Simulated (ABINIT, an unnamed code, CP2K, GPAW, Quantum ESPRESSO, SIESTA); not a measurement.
**MgS (Fm-3m, 2 atoms in the cell) computed with different codes at matched settings**

Relaxation of cell and atoms.

```
MgS
1.0
    0.00000     2.58050     2.58050
    2.58050     0.00000     2.58050
    2.58050     2.58050     0.00000
Mg S
1 1
Direct
  0.00000   0.00000   0.00000
  0.50000   0.50000   0.50000
```

Shared settings, as the unnamed code writes them: kpoints.mp_grid.grid = 9 9 9; scf.occupations.method = fermi_dirac; scf.occupations.width = 0.0007 Ry. Potentials and cutoffs stand in the table.

| code | model | final volume (Å³/atom) | gap on the mesh (eV) | cutoff |
|---|---|---|---|---|
| ABINIT | PBE, norm-conserving pseudopotentials (PseudoDojo nc-sr-05 PBE standard) | 17.89 | 2.880 | 42 Ha |
| CP2K | PBE, GPW, DZVP-MOLOPT-SR-GTH basis, GTH-PBE potentials (GTH_POTENTIALS) | 18.24 | 2.697 | grid 1000 Ry |
| GPAW | PBE, GPAW PAW datasets PBE (gpaw-data 1.0.1) | 17.83 | 2.895 | 800 eV |
| SIESTA | GGA PBE, numerical atomic orbitals TZP, PseudoDojo PBE standard norm-conserving potentials (rewritten from UPF to PSML) | 17.96 | 2.739 | grid 350 Ry |
| unnamed code | PBE, default PAW files | 17.87 | 2.887 | 30.9 Ry |
| Quantum ESPRESSO | PBE, PseudoDojo standard norm-conserving (PBE) pseudopotentials | 17.88 | 2.881 | 85 Ry |

Gaps are read on the mesh.

The spread over the programs that give each value: final volume within 0.41 Å³/atom; gap on the mesh within 0.198 eV.

CP2K and SIESTA use small atom-centred bases, whose incompleteness enters pressures, forces and empty levels differently from a plane-wave cutoff. The programs treat the finite-basis stress differently while the cell relaxes: the unnamed code adds an estimate of it, ABINIT smooths its cutoff (ecutsm).

The starting cell has typed, rounded lattice constants, without a prior relaxation at this level. Its lattice was rescaled by a random factor within 2.5 % of one.

Keys are those of the unnamed code.
